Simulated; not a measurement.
Cell and atoms of amorphous Al32O50H4 on rock-salt TaN (001): The frame is taken from a snapshot of dynamics held at 300 K (mean kinetic temperature of the stretch 339 K), run with the CHGNet potential and a short-range wall. O and N atoms were pushed apart under 1.9 Å during the dynamics, to hinder bonds among them. The film was packed at a set density and make-up, and crystal atoms are held in the hot stages. The stretch lasted under a few ps.

```yaml
crystal:
  lattice:
    - [8.83435, 0.00000, 0.00000]
    - [0.00000, 8.83435, 0.00000]
    - [0.00000, 0.00000, 21.04592]
  atoms:
    - { symbol: N, position: [0.21965, 0.99567, 0.02009] }
    - { symbol: N, position: [0.00778, 0.22784, 0.01842] }
    - { symbol: N, position: [0.24927, 0.49056, 0.01864] }
    - { symbol: N, position: [0.99253, 0.72280, 0.01913] }
    - { symbol: N, position: [0.72185, 0.98594, 0.01593] }
    - { symbol: N, position: [0.50566, 0.25767, 0.02084] }
    - { symbol: N, position: [0.74765, 0.49791, 0.00840] }
    - { symbol: N, position: [0.45971, 0.77477, 0.98237] }
    - { symbol: N, position: [0.25000, 0.25000, 0.11920] }
    - { symbol: N, position: [0.00000, 0.00000, 0.11920] }
    - { symbol: N, position: [0.25000, 0.75000, 0.11920] }
    - { symbol: N, position: [0.00000, 0.50000, 0.11920] }
    - { symbol: N, position: [0.75000, 0.25000, 0.11920] }
    - { symbol: N, position: [0.50000, 0.00000, 0.11920] }
    - { symbol: N, position: [0.75000, 0.75000, 0.11920] }
    - { symbol: N, position: [0.50000, 0.50000, 0.11920] }
    - { symbol: N, position: [0.25000, 0.00000, 0.22414] }
    - { symbol: N, position: [0.00000, 0.25000, 0.22414] }
    - { symbol: N, position: [0.25000, 0.50000, 0.22414] }
    - { symbol: N, position: [0.00000, 0.75000, 0.22414] }
    - { symbol: N, position: [0.75000, 0.00000, 0.22414] }
    - { symbol: N, position: [0.50000, 0.25000, 0.22414] }
    - { symbol: N, position: [0.75000, 0.50000, 0.22414] }
    - { symbol: N, position: [0.50000, 0.75000, 0.22414] }
    - { symbol: N, position: [0.24031, 0.23028, 0.32371] }
    - { symbol: N, position: [0.97711, 0.98651, 0.31896] }
    - { symbol: N, position: [0.23555, 0.73531, 0.34411] }
    - { symbol: N, position: [0.99137, 0.49035, 0.32376] }
    - { symbol: N, position: [0.73569, 0.23275, 0.32575] }
    - { symbol: N, position: [0.48684, 0.92899, 0.37705] }
    - { symbol: N, position: [0.73234, 0.73175, 0.32827] }
    - { symbol: N, position: [0.49579, 0.47366, 0.32228] }
    - { symbol: Ta, position: [0.98329, 0.98596, 0.02226] }
    - { symbol: Ta, position: [0.26672, 0.25108, 0.01560] }
    - { symbol: Ta, position: [0.99475, 0.47692, 0.02426] }
    - { symbol: Ta, position: [0.21020, 0.72530, 0.01236] }
    - { symbol: Ta, position: [0.49088, 0.98518, 0.01896] }
    - { symbol: Ta, position: [0.73470, 0.24996, 0.01837] }
    - { symbol: Ta, position: [0.49378, 0.50887, 0.01166] }
    - { symbol: Ta, position: [0.73061, 0.74864, 0.01366] }
    - { symbol: Ta, position: [0.00000, 0.25000, 0.11920] }
    - { symbol: Ta, position: [0.25000, 0.00000, 0.11920] }
    - { symbol: Ta, position: [0.00000, 0.75000, 0.11920] }
    - { symbol: Ta, position: [0.25000, 0.50000, 0.11920] }
    - { symbol: Ta, position: [0.50000, 0.25000, 0.11920] }
    - { symbol: Ta, position: [0.75000, 0.00000, 0.11920] }
    - { symbol: Ta, position: [0.50000, 0.75000, 0.11920] }
    - { symbol: Ta, position: [0.75000, 0.50000, 0.11920] }
    - { symbol: Ta, position: [0.00000, 0.00000, 0.22414] }
    - { symbol: Ta, position: [0.25000, 0.25000, 0.22414] }
    - { symbol: Ta, position: [0.00000, 0.50000, 0.22414] }
    - { symbol: Ta, position: [0.25000, 0.75000, 0.22414] }
    - { symbol: Ta, position: [0.50000, 0.00000, 0.22414] }
    - { symbol: Ta, position: [0.75000, 0.25000, 0.22414] }
    - { symbol: Ta, position: [0.50000, 0.50000, 0.22414] }
    - { symbol: Ta, position: [0.75000, 0.75000, 0.22414] }
    - { symbol: Ta, position: [0.98263, 0.25646, 0.32708] }
    - { symbol: Ta, position: [0.22914, 0.98164, 0.33702] }
    - { symbol: Ta, position: [0.97519, 0.74633, 0.32502] }
    - { symbol: Ta, position: [0.24638, 0.46775, 0.32251] }
    - { symbol: Ta, position: [0.49490, 0.22273, 0.32834] }
    - { symbol: Ta, position: [0.71253, 0.97510, 0.32810] }
    - { symbol: Ta, position: [0.48503, 0.73669, 0.32144] }
    - { symbol: Ta, position: [0.74367, 0.48436, 0.32389] }
    - { symbol: Al, position: [0.67141, 0.39795, 0.68124] }
    - { symbol: Al, position: [0.92463, 0.54358, 0.75281] }
    - { symbol: Al, position: [0.55989, 0.53162, 0.81034] }
    - { symbol: Al, position: [0.03759, 0.83007, 0.67750] }
    - { symbol: Al, position: [0.59946, 0.56859, 0.54417] }
    - { symbol: Al, position: [0.35305, 0.11858, 0.87857] }
    - { symbol: Al, position: [0.35832, 0.00552, 0.65155] }
    - { symbol: Al, position: [0.29538, 0.87797, 0.78092] }
    - { symbol: Al, position: [0.04589, 0.09906, 0.76809] }
    - { symbol: Al, position: [0.18071, 0.69163, 0.42668] }
    - { symbol: Al, position: [0.33618, 0.37867, 0.61199] }
    - { symbol: Al, position: [0.39583, 0.43031, 0.46925] }
    - { symbol: Al, position: [0.42657, 0.20119, 0.75792] }
    - { symbol: Al, position: [0.40329, 0.75080, 0.89768] }
    - { symbol: Al, position: [0.73150, 0.86391, 0.60143] }
    - { symbol: Al, position: [0.99762, 0.66995, 0.88362] }
    - { symbol: Al, position: [0.56639, 0.18915, 0.56533] }
    - { symbol: Al, position: [0.06703, 0.16337, 0.62660] }
    - { symbol: Al, position: [0.80832, 0.80755, 0.46092] }
    - { symbol: Al, position: [0.27387, 0.72268, 0.57218] }
    - { symbol: Al, position: [0.74063, 0.81787, 0.83833] }
    - { symbol: Al, position: [0.48264, 0.85425, 0.46604] }
    - { symbol: Al, position: [0.73081, 0.19821, 0.83499] }
    - { symbol: Al, position: [0.76646, 0.06011, 0.70808] }
    - { symbol: Al, position: [0.49319, 0.67619, 0.67768] }
    - { symbol: Al, position: [0.78840, 0.39042, 0.47171] }
    - { symbol: Al, position: [0.87827, 0.10351, 0.48641] }
    - { symbol: Al, position: [0.73517, 0.45557, 0.91510] }
    - { symbol: Al, position: [0.34135, 0.12891, 0.47466] }
    - { symbol: Al, position: [0.07144, 0.33004, 0.85902] }
    - { symbol: Al, position: [0.00784, 0.52628, 0.62353] }
    - { symbol: Al, position: [0.26105, 0.51827, 0.74713] }
    - { symbol: O, position: [0.98614, 0.72542, 0.43417] }
    - { symbol: O, position: [0.34602, 0.69620, 0.76062] }
    - { symbol: O, position: [0.19755, 0.68400, 0.90817] }
    - { symbol: O, position: [0.93943, 0.20374, 0.82218] }
    - { symbol: O, position: [0.20296, 0.05480, 0.42345] }
    - { symbol: O, position: [0.16151, 0.98852, 0.64086] }
    - { symbol: O, position: [0.09069, 0.46109, 0.78914] }
    - { symbol: O, position: [0.19740, 0.25094, 0.91406] }
    - { symbol: O, position: [0.63619, 0.22882, 0.72499] }
    - { symbol: O, position: [0.64886, 0.68222, 0.61626] }
    - { symbol: O, position: [0.40327, 0.40379, 0.79032] }
    - { symbol: O, position: [0.24827, 0.50204, 0.42492] }
    - { symbol: O, position: [0.63035, 0.04530, 0.62170] }
    - { symbol: O, position: [0.12646, 0.36606, 0.61573] }
    - { symbol: O, position: [0.39745, 0.81783, 0.62624] }
    - { symbol: O, position: [0.56874, 0.72772, 0.84064] }
    - { symbol: O, position: [0.35815, 0.52329, 0.67012] }
    - { symbol: O, position: [0.73195, 0.22399, 0.51755] }
    - { symbol: O, position: [0.21630, 0.17167, 0.80215] }
    - { symbol: O, position: [0.47251, 0.02492, 0.51686] }
    - { symbol: O, position: [0.35395, 0.27149, 0.53872] }
    - { symbol: O, position: [0.85920, 0.45187, 0.67622] }
    - { symbol: O, position: [0.05797, 0.62495, 0.70126] }
    - { symbol: O, position: [0.91918, 0.25880, 0.42772] }
    - { symbol: O, position: [0.33152, 0.92136, 0.86080] }
    - { symbol: O, position: [0.88269, 0.51061, 0.53970] }
    - { symbol: O, position: [0.76248, 0.00565, 0.79328] }
    - { symbol: O, position: [0.58720, 0.37488, 0.60427] }
    - { symbol: O, position: [0.61359, 0.55856, 0.72539] }
    - { symbol: O, position: [0.95987, 0.16408, 0.69789] }
    - { symbol: O, position: [0.74235, 0.22496, 0.92305] }
    - { symbol: O, position: [0.63098, 0.74839, 0.50075] }
    - { symbol: O, position: [0.84034, 0.93575, 0.53290] }
    - { symbol: O, position: [0.10365, 0.91473, 0.75114] }
    - { symbol: O, position: [0.41325, 0.98580, 0.73104] }
    - { symbol: O, position: [0.88905, 0.70022, 0.80882] }
    - { symbol: O, position: [0.52460, 0.15570, 0.83451] }
    - { symbol: O, position: [0.28044, 0.79166, 0.49096] }
    - { symbol: O, position: [0.04837, 0.15952, 0.53896] }
    - { symbol: O, position: [0.44266, 0.25242, 0.42281] }
    - { symbol: O, position: [0.07611, 0.70909, 0.59506] }
    - { symbol: O, position: [0.83956, 0.87406, 0.67232] }
    - { symbol: O, position: [0.73723, 0.41360, 0.82432] }
    - { symbol: O, position: [0.37979, 0.54897, 0.54625] }
    - { symbol: O, position: [0.51341, 0.49225, 0.90938] }
    - { symbol: O, position: [0.97865, 0.47674, 0.90787] }
    - { symbol: O, position: [0.59508, 0.46785, 0.47580] }
    - { symbol: O, position: [0.35876, 0.21074, 0.66436] }
    - { symbol: O, position: [0.76367, 0.98875, 0.42299] }
    - { symbol: O, position: [0.83471, 0.77999, 0.91562] }
    - { symbol: H, position: [0.77578, 0.48738, 0.41151] }
    - { symbol: H, position: [0.92354, 0.59609, 0.51638] }
    - { symbol: H, position: [0.07495, 0.26093, 0.52192] }
    - { symbol: H, position: [0.43764, 0.07599, 0.94687] }
```

The numbers are results of PBE, scalar-relativistic without spin-orbit coupling (plane waves to 420 eV, PAW), not measurements. Sampling: a 2×2×1 Γ-centred mesh; Fermi-Dirac width 0.1 eV; no spin polarisation.

**Question.** What static pressure (without the ions' kinetic part) does the frame have on this sampling and cutoff?

**Answer.** -0.30 GPa

**Question.** Give the forces on the atoms.

**Answer.** 
```json
[
 {"atom": "N1", "Fx": "0.86", "Fy": "-0.25", "Fz": "-1.33"},
 {"atom": "N2", "Fx": "-0.93", "Fy": "0.45", "Fz": "-0.56"},
 {"atom": "N3", "Fx": "-0.42", "Fy": "-0.21", "Fz": "-1.84"},
 {"atom": "N4", "Fx": "-3.36", "Fy": "0.77", "Fz": "-1.11"},
 {"atom": "N5", "Fx": "1.59", "Fy": "1.48", "Fz": "-0.97"},
 {"atom": "N6", "Fx": "-0.46", "Fy": "-0.24", "Fz": "-1.59"},
 {"atom": "N7", "Fx": "0.24", "Fy": "-0.44", "Fz": "-1.47"},
 {"atom": "N8", "Fx": "0.59", "Fy": "-1.24", "Fz": "-1.53"},
 {"atom": "N9", "Fx": "-0.17", "Fy": "-0.17", "Fz": "-0.58"},
 {"atom": "N10", "Fx": "0.24", "Fy": "0.26", "Fz": "0.09"},
 {"atom": "N11", "Fx": "0.10", "Fy": "0.22", "Fz": "0.26"},
 {"atom": "N12", "Fx": "0.20", "Fy": "0.32", "Fz": "1.76"},
 {"atom": "N13", "Fx": "0.19", "Fy": "-0.19", "Fz": "0.78"},
 {"atom": "N14", "Fx": "0.12", "Fy": "0.37", "Fz": "0.89"},
 {"atom": "N15", "Fx": "0.01", "Fy": "-0.07", "Fz": "-0.46"},
 {"atom": "N16", "Fx": "-0.16", "Fy": "-0.25", "Fz": "-0.36"},
 {"atom": "N17", "Fx": "-0.38", "Fy": "-0.03", "Fz": "0.80"},
 {"atom": "N18", "Fx": "0.18", "Fy": "-0.29", "Fz": "-0.09"},
 {"atom": "N19", "Fx": "-0.12", "Fy": "0.05", "Fz": "-0.92"},
 {"atom": "N20", "Fx": "0.14", "Fy": "-0.02", "Fz": "-0.44"},
 {"atom": "N21", "Fx": "0.10", "Fy": "-0.02", "Fz": "0.21"},
 {"atom": "N22", "Fx": "-0.08", "Fy": "-0.04", "Fz": "0.39"},
 {"atom": "N23", "Fx": "-0.04", "Fy": "0.16", "Fz": "-1.62"},
 {"atom": "N24", "Fx": "0.19", "Fy": "-0.38", "Fz": "-1.89"},
 {"atom": "N25", "Fx": "-0.38", "Fy": "0.10", "Fz": "0.43"},
 {"atom": "N26", "Fx": "0.38", "Fy": "1.03", "Fz": "1.73"},
 {"atom": "N27", "Fx": "-0.23", "Fy": "0.05", "Fz": "-0.62"},
 {"atom": "N28", "Fx": "0.34", "Fy": "0.85", "Fz": "1.94"},
 {"atom": "N29", "Fx": "0.13", "Fy": "-0.13", "Fz": "0.76"},
 {"atom": "N30", "Fx": "-0.49", "Fy": "0.10", "Fz": "0.99"},
 {"atom": "N31", "Fx": "-0.10", "Fy": "-0.11", "Fz": "1.34"},
 {"atom": "N32", "Fx": "-0.31", "Fy": "0.44", "Fz": "1.52"},
 {"atom": "Ta33", "Fx": "-0.74", "Fy": "0.64", "Fz": "0.57"},
 {"atom": "Ta34", "Fx": "-1.95", "Fy": "0.04", "Fz": "0.11"},
 {"atom": "Ta35", "Fx": "0.35", "Fy": "-0.78", "Fz": "-2.18"},
 {"atom": "Ta36", "Fx": "4.28", "Fy": "0.42", "Fz": "1.11"},
 {"atom": "Ta37", "Fx": "-0.47", "Fy": "0.22", "Fz": "0.84"},
 {"atom": "Ta38", "Fx": "0.88", "Fy": "-1.63", "Fz": "-0.72"},
 {"atom": "Ta39", "Fx": "-0.26", "Fy": "0.64", "Fz": "0.55"},
 {"atom": "Ta40", "Fx": "0.49", "Fy": "0.01", "Fz": "1.04"},
 {"atom": "Ta41", "Fx": "-0.22", "Fy": "-0.18", "Fz": "0.40"},
 {"atom": "Ta42", "Fx": "0.11", "Fy": "-0.64", "Fz": "-0.27"},
 {"atom": "Ta43", "Fx": "0.03", "Fy": "0.24", "Fz": "0.20"},
 {"atom": "Ta44", "Fx": "0.27", "Fy": "-0.01", "Fz": "-0.01"},
 {"atom": "Ta45", "Fx": "-0.64", "Fy": "0.06", "Fz": "0.81"},
 {"atom": "Ta46", "Fx": "-0.47", "Fy": "-0.80", "Fz": "-0.59"},
 {"atom": "Ta47", "Fx": "-0.54", "Fy": "-0.48", "Fz": "-1.05"},
 {"atom": "Ta48", "Fx": "-0.38", "Fy": "-0.32", "Fz": "-1.49"},
 {"atom": "Ta49", "Fx": "0.26", "Fy": "-0.46", "Fz": "-0.47"},
 {"atom": "Ta50", "Fx": "-0.25", "Fy": "-0.25", "Fz": "-0.34"},
 {"atom": "Ta51", "Fx": "-0.08", "Fy": "-0.45", "Fz": "0.13"},
 {"atom": "Ta52", "Fx": "-0.42", "Fy": "0.27", "Fz": "1.21"},
 {"atom": "Ta53", "Fx": "-1.02", "Fy": "-0.59", "Fz": "1.17"},
 {"atom": "Ta54", "Fx": "-0.09", "Fy": "-0.32", "Fz": "0.41"},
 {"atom": "Ta55", "Fx": "-0.40", "Fy": "-0.39", "Fz": "-0.42"},
 {"atom": "Ta56", "Fx": "-0.05", "Fy": "0.05", "Fz": "0.84"},
 {"atom": "Ta57", "Fx": "-0.69", "Fy": "-1.24", "Fz": "0.54"},
 {"atom": "Ta58", "Fx": "1.53", "Fy": "1.31", "Fz": "-0.97"},
 {"atom": "Ta59", "Fx": "0.12", "Fy": "-1.18", "Fz": "-1.12"},
 {"atom": "Ta60", "Fx": "-0.44", "Fy": "0.68", "Fz": "0.38"},
 {"atom": "Ta61", "Fx": "-0.71", "Fy": "0.28", "Fz": "0.60"},
 {"atom": "Ta62", "Fx": "0.68", "Fy": "1.34", "Fz": "0.23"},
 {"atom": "Ta63", "Fx": "0.11", "Fy": "0.90", "Fz": "1.10"},
 {"atom": "Ta64", "Fx": "0.06", "Fy": "0.04", "Fz": "-0.09"},
 {"atom": "Al65", "Fx": "-0.36", "Fy": "-0.45", "Fz": "-0.17"},
 {"atom": "Al66", "Fx": "-0.59", "Fy": "-0.41", "Fz": "0.63"},
 {"atom": "Al67", "Fx": "-0.52", "Fy": "-1.66", "Fz": "0.22"},
 {"atom": "Al68", "Fx": "1.06", "Fy": "-0.91", "Fz": "-0.68"},
 {"atom": "Al69", "Fx": "-0.50", "Fy": "0.87", "Fz": "2.94"},
 {"atom": "Al70", "Fx": "-0.93", "Fy": "1.18", "Fz": "-0.37"},
 {"atom": "Al71", "Fx": "1.06", "Fy": "0.78", "Fz": "0.51"},
 {"atom": "Al72", "Fx": "-0.40", "Fy": "0.95", "Fz": "-0.39"},
 {"atom": "Al73", "Fx": "0.98", "Fy": "0.78", "Fz": "1.45"},
 {"atom": "Al74", "Fx": "0.92", "Fy": "0.43", "Fz": "1.23"},
 {"atom": "Al75", "Fx": "0.28", "Fy": "0.06", "Fz": "0.08"},
 {"atom": "Al76", "Fx": "1.10", "Fy": "-1.46", "Fz": "0.27"},
 {"atom": "Al77", "Fx": "0.31", "Fy": "0.07", "Fz": "0.10"},
 {"atom": "Al78", "Fx": "-0.28", "Fy": "-0.46", "Fz": "0.10"},
 {"atom": "Al79", "Fx": "-0.31", "Fy": "1.53", "Fz": "-1.43"},
 {"atom": "Al80", "Fx": "0.46", "Fy": "0.25", "Fz": "0.73"},
 {"atom": "Al81", "Fx": "1.10", "Fy": "-0.82", "Fz": "-1.01"},
 {"atom": "Al82", "Fx": "0.88", "Fy": "1.19", "Fz": "-0.80"},
 {"atom": "Al83", "Fx": "0.39", "Fy": "1.99", "Fz": "0.17"},
 {"atom": "Al84", "Fx": "-0.63", "Fy": "-0.25", "Fz": "-1.19"},
 {"atom": "Al85", "Fx": "1.62", "Fy": "1.63", "Fz": "-0.07"},
 {"atom": "Al86", "Fx": "-1.14", "Fy": "1.58", "Fz": "-0.92"},
 {"atom": "Al87", "Fx": "-0.55", "Fy": "-0.05", "Fz": "0.55"},
 {"atom": "Al88", "Fx": "-1.35", "Fy": "0.47", "Fz": "-0.45"},
 {"atom": "Al89", "Fx": "-0.56", "Fy": "-0.23", "Fz": "0.36"},
 {"atom": "Al90", "Fx": "0.07", "Fy": "-2.26", "Fz": "-0.09"},
 {"atom": "Al91", "Fx": "-0.75", "Fy": "0.31", "Fz": "-1.13"},
 {"atom": "Al92", "Fx": "-0.04", "Fy": "-1.74", "Fz": "-0.61"},
 {"atom": "Al93", "Fx": "-0.80", "Fy": "0.38", "Fz": "-1.35"},
 {"atom": "Al94", "Fx": "0.65", "Fy": "-0.12", "Fz": "-0.63"},
 {"atom": "Al95", "Fx": "-0.80", "Fy": "0.01", "Fz": "0.36"},
 {"atom": "Al96", "Fx": "-0.17", "Fy": "-0.10", "Fz": "0.37"},
 {"atom": "O97", "Fx": "-1.63", "Fy": "0.24", "Fz": "0.19"},
 {"atom": "O98", "Fx": "0.29", "Fy": "0.07", "Fz": "-0.14"},
 {"atom": "O99", "Fx": "-0.04", "Fy": "0.73", "Fz": "-0.09"},
 {"atom": "O100", "Fx": "-0.53", "Fy": "0.29", "Fz": "1.12"},
 {"atom": "O101", "Fx": "-0.20", "Fy": "-0.82", "Fz": "0.96"},
 {"atom": "O102", "Fx": "-1.14", "Fy": "-0.15", "Fz": "-1.16"},
 {"atom": "O103", "Fx": "0.22", "Fy": "-0.63", "Fz": "1.06"},
 {"atom": "O104", "Fx": "2.51", "Fy": "-1.07", "Fz": "1.26"},
 {"atom": "O105", "Fx": "0.94", "Fy": "-0.45", "Fz": "-0.12"},
 {"atom": "O106", "Fx": "-0.39", "Fy": "-0.34", "Fz": "-0.42"},
 {"atom": "O107", "Fx": "-0.44", "Fy": "0.41", "Fz": "-1.27"},
 {"atom": "O108", "Fx": "-0.55", "Fy": "0.00", "Fz": "0.42"},
 {"atom": "O109", "Fx": "0.48", "Fy": "-0.90", "Fz": "1.20"},
 {"atom": "O110", "Fx": "0.04", "Fy": "-0.17", "Fz": "0.27"},
 {"atom": "O111", "Fx": "-0.43", "Fy": "-0.84", "Fz": "-0.05"},
 {"atom": "O112", "Fx": "-0.69", "Fy": "-0.35", "Fz": "0.00"},
 {"atom": "O113", "Fx": "-0.96", "Fy": "-0.17", "Fz": "-0.71"},
 {"atom": "O114", "Fx": "0.20", "Fy": "0.23", "Fz": "0.17"},
 {"atom": "O115", "Fx": "1.74", "Fy": "-0.44", "Fz": "-1.00"},
 {"atom": "O116", "Fx": "0.40", "Fy": "-1.03", "Fz": "0.29"},
 {"atom": "O117", "Fx": "0.53", "Fy": "-0.10", "Fz": "-1.17"},
 {"atom": "O118", "Fx": "0.54", "Fy": "0.16", "Fz": "0.32"},
 {"atom": "O119", "Fx": "0.85", "Fy": "1.70", "Fz": "-0.59"},
 {"atom": "O120", "Fx": "0.74", "Fy": "0.06", "Fz": "1.00"},
 {"atom": "O121", "Fx": "-0.25", "Fy": "-0.48", "Fz": "-0.20"},
 {"atom": "O122", "Fx": "-0.80", "Fy": "-0.53", "Fz": "-0.21"},
 {"atom": "O123", "Fx": "-0.14", "Fy": "-1.68", "Fz": "-0.12"},
 {"atom": "O124", "Fx": "-0.47", "Fy": "0.74", "Fz": "0.14"},
 {"atom": "O125", "Fx": "0.19", "Fy": "1.02", "Fz": "1.28"},
 {"atom": "O126", "Fx": "-1.71", "Fy": "-0.85", "Fz": "-1.02"},
 {"atom": "O127", "Fx": "0.14", "Fy": "1.95", "Fz": "-0.63"},
 {"atom": "O128", "Fx": "0.78", "Fy": "-0.19", "Fz": "-0.74"},
 {"atom": "O129", "Fx": "0.46", "Fy": "-2.09", "Fz": "0.78"},
 {"atom": "O130", "Fx": "0.07", "Fy": "-1.19", "Fz": "1.00"},
 {"atom": "O131", "Fx": "0.50", "Fy": "0.42", "Fz": "0.75"},
 {"atom": "O132", "Fx": "0.61", "Fy": "-1.18", "Fz": "-1.06"},
 {"atom": "O133", "Fx": "-0.82", "Fy": "0.23", "Fz": "0.09"},
 {"atom": "O134", "Fx": "0.92", "Fy": "-0.28", "Fz": "-0.31"},
 {"atom": "O135", "Fx": "-0.57", "Fy": "0.09", "Fz": "-0.24"},
 {"atom": "O136", "Fx": "-0.14", "Fy": "0.60", "Fz": "0.31"},
 {"atom": "O137", "Fx": "0.95", "Fy": "0.03", "Fz": "-0.46"},
 {"atom": "O138", "Fx": "0.52", "Fy": "0.97", "Fz": "0.50"},
 {"atom": "O139", "Fx": "-0.69", "Fy": "1.57", "Fz": "0.48"},
 {"atom": "O140", "Fx": "-0.21", "Fy": "0.68", "Fz": "0.93"},
 {"atom": "O141", "Fx": "1.44", "Fy": "0.68", "Fz": "0.38"},
 {"atom": "O142", "Fx": "-1.75", "Fy": "-0.09", "Fz": "0.68"},
 {"atom": "O143", "Fx": "-0.05", "Fy": "-0.71", "Fz": "-0.14"},
 {"atom": "O144", "Fx": "-0.10", "Fy": "0.17", "Fz": "-0.19"},
 {"atom": "O145", "Fx": "1.05", "Fy": "-1.31", "Fz": "0.89"},
 {"atom": "O146", "Fx": "-0.70", "Fy": "0.17", "Fz": "-0.27"},
 {"atom": "H147", "Fx": "0.48", "Fy": "1.24", "Fz": "-1.16"},
 {"atom": "H148", "Fx": "0.65", "Fy": "0.37", "Fz": "-0.19"},
 {"atom": "H149", "Fx": "-0.21", "Fy": "-0.66", "Fz": "0.41"},
 {"atom": "H150", "Fx": "-0.13", "Fy": "0.33", "Fz": "-1.08"}
]
```
(forces in eV/Å)
